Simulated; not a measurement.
## Step by step: energy of the reaction between neutral defects in SnO2 (rutile, P4₂/mnm)

We look at the energy of the reaction between neutral defects in SnO2 (rutile, P4₂/mnm). Reaction: cell B + 1/2 N2 (gas) → cell A. Negative: the products are lower in energy.

A: a supercell of 72 sites of SnO2 (rutile, P4₂/mnm) with N on an O site (3 Sn at 2.12 Å); an odd number of electrons; spin state with PBE: net moment 1.0 μB a cell.

B: a supercell of 72 sites of SnO2 (rutile, P4₂/mnm) with one empty O site amid 3 Sn; spin state with PBE: run without spin.

The program with PAW potentials; structures come from PBE relaxations, nuclei static, no net charge. The program runs with its default PAW set. Other levels take these structures. The lattices are those relaxed with PBE, so at other levels the solids can be strained, which adds to the spread. Larger cells are relaxed from a start prepared with the learned potential CHGNet, on a coarser mesh till forces fall under 0.03 eV/Å, which some starts already meet. A dispersion term (D3(BJ), or D4 for r2SCAN) was computed beside these levels and is taken off wherever the name lacks it. Spin-orbit coupling is left out. Spin states are those reached from the starting moments, not proven ground states. Cell A has symmetry Amm2 and got no random move, so less symmetric positions, which may lie lower, weren't tried. Cell B has symmetry Amm2 and got no random move, so less symmetric positions, which may lie lower, weren't tried.

Total energies of the cells in eV, at zero smearing width. They compare only within one column; the weights balance every element.

| cell | atoms | weight | r2SCAN | r2SCAN+D4 |
|---|---|---|---|---|
| A: SnO2:N_O | 72 | +1 | -172042.65462 | -172049.58179 |
| B: SnO2:V_O | 71 | −1 | -171657.85332 | -171664.64434 |
| N2 (gas) | 2 | −1/2 | -769.61785 | -769.62015 |

r2SCAN: (-172042.65462) − (-171657.85332) − 1/2 × (-769.61785) = 0.008 eV.

r2SCAN+D4: (-172049.58179) − (-171664.64434) − 1/2 × (-769.62015) = -0.127 eV.

What follows from the r2SCAN value: Per mole of the reaction as written, 0.008 eV × 96.485 = 0.8 kJ.
